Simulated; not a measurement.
Starting structure for HF on the (10-10) surface of alpha quartz (every outer O closed by H; a constructed slab, bottom: O), one in a cell of 28 Å², started at the site 'over H at depth 0.9 Å'.

Host crystal: alpha quartz, with a band gap (PBE, scalar-relativistic without spin-orbit coupling).

```yaml
crystal:
  lattice:
    - [5.02113, 0.00000, 0.00000]
    - [0.00000, 5.50951, 0.00000]
    - [0.00000, 0.00000, 32.00000]
  atoms:
    - { symbol: O, position: [0.73222, 0.43440, 0.33274] }
    - { symbol: O, position: [0.18872, 0.17452, 0.33877] }
    - { symbol: Si, position: [0.97193, 0.33966, 0.36416] }
    - { symbol: O, position: [0.13205, 0.56374, 0.38614] }
    - { symbol: O, position: [0.79826, 0.18610, 0.39794] }
    - { symbol: O, position: [0.54053, 0.79351, 0.42127] }
    - { symbol: Si, position: [0.25024, 0.67155, 0.42963] }
    - { symbol: Si, position: [0.75806, 0.99574, 0.43616] }
    - { symbol: O, position: [0.04286, 0.87273, 0.44759] }
    - { symbol: O, position: [0.27748, 0.45484, 0.46392] }
    - { symbol: O, position: [0.65485, 0.12984, 0.47834] }
    - { symbol: Si, position: [0.46616, 0.33508, 0.49962] }
    - { symbol: O, position: [0.65435, 0.54067, 0.52092] }
    - { symbol: O, position: [0.27754, 0.21505, 0.53530] }
    - { symbol: O, position: [0.04239, 0.79758, 0.55174] }
    - { symbol: Si, position: [0.75762, 0.67443, 0.56313] }
    - { symbol: Si, position: [0.24999, 0.99873, 0.56965] }
    - { symbol: O, position: [0.54010, 0.87654, 0.57808] }
    - { symbol: O, position: [0.79781, 0.48367, 0.60129] }
    - { symbol: O, position: [0.13212, 0.10699, 0.61312] }
    - { symbol: Si, position: [0.97129, 0.33046, 0.63515] }
    - { symbol: O, position: [0.18745, 0.49521, 0.66075] }
    - { symbol: O, position: [0.73130, 0.23547, 0.66650] }
    - { symbol: H, position: [0.78354, 0.53833, 0.30976] }
    - { symbol: H, position: [0.36832, 0.24292, 0.33756] }
    - { symbol: H, position: [0.36751, 0.42770, 0.66169] }
    - { symbol: H, position: [0.78339, 0.13579, 0.68998] }
    - { symbol: F, position: [0.36751, 0.42770, 0.72060] }
    - { symbol: H, position: [0.54676, 0.42770, 0.71435] }
```

Calculation: PBE with D3(BJ) dispersion (plane waves to 420 eV, PAW).

Set-up: 29 atoms, 12.2 Å thick at the start with caps and adatoms under the adsorbate (thin: gaps and levels are the slab's own); mesh 4x4x1; 0.01 eV smearing; dipole correction on; 13 atoms held, the rest relaxed; no symmetry held; no spin, no spin-orbit, no U. Held atoms (counted from 1): 1, 2, 3, 4, 5, 6, 7, 8, 9, 10, 11, 24, 25.

Q: Which atoms move most when this structure relaxes, how far, and what energy is gained?

A: the energy falls by 1.25 eV. At the end HF is intact (H–F 0.98 Å) and hydrogen-bonded to the surface hydroxyls, with no covalent bond to the host: the host atoms nearest F are an H at 1.66 Å and an O at 2.49 Å. In D3-corrected PBE it is, or lies within 0.03 eV of, the lowest of the starts that converged. Moves over a fifth of the largest (Å, atoms counted from 1):

| atom | Δx | Δy | Δz |
|---|---|---|---|
| H26 | -0.57 | 0.65 | 0.43 |
| H27 | -0.07 | -0.56 | -0.72 |
| H29 | 0.30 | -0.36 | -0.59 |
| F28 | 0.60 | 0.27 | -0.34 |
| O22 | -0.32 | 0.43 | -0.27 |
| O23 | 0.28 | -0.14 | 0.07 |
| O19 | -0.10 | -0.17 | -0.17 |
| O20 | 0.16 | 0.13 | 0.01 |

Path of the relaxation:

```csv
step,E − E_final (eV),largest force component (eV/Å)
1,1.253,2.422
3,0.652,1.755
5,0.443,0.428
7,0.294,0.890
10,0.030,0.160
12,0.010,0.739
15,0.001,0.135
17,0.000,0.027
```
